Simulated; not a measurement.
InP: thickness series

Consider InP in the wurtzite structure (space group P6_3mc, No. 186; a model cell, its experimental status unchecked).

```xyz
4
Lattice="4.2070 0.0000 0.0000 -2.1035 3.6433 0.0000 0.0000 0.0000 6.9033" Properties=species:S:1:pos:R:3 pbc="T T T"
In     0.0000     2.4289     0.0002
In     2.1035     1.2144     3.4518
P      0.0000     2.4289     2.5872
P      2.1035     1.2144     6.0388
```

Cartesian axes are those of the cell as printed.

Free-standing slabs (4 atom(s) a layer) normal to the y axis with 15 Å of vacuum; in-plane cell held at bulk.

Level of theory: DFT with PBE, PAW potentials and a 420 eV plane-wave cutoff, no spin-orbit coupling, earlier PAW set.

Notes on the quantities. excess energy per area of both faces: slab less bulk energy over the cell's area: twice a surface energy.

```csv
variant,band gap,change of the spacing d12 from its bulk value of 1.214 Å,excess energy per area of both faces,shortest interatomic distance,change of the spacing d23 from its bulk value of 2.429 Å
base,0.50 eV,–,–,2.578 Å,–
1 layer,1.69 eV,–,–,2.517 Å,–
2 layers,1.17 eV,-16.0 %,0.99 J/m²,2.484 Å,+4.7 %
3 layers,0.97 eV,-15.7 %,1.02 J/m²,2.474 Å,+2.6 %
4 layers,0.85 eV,-15.5 %,1.02 J/m²,2.473 Å,+2.4 %
```

The excess energy carries the mismatch between the slab's and the bulk's meshes. No phonon test of stability was made. This is not the structure that InP has at room temperature and ambient pressure.
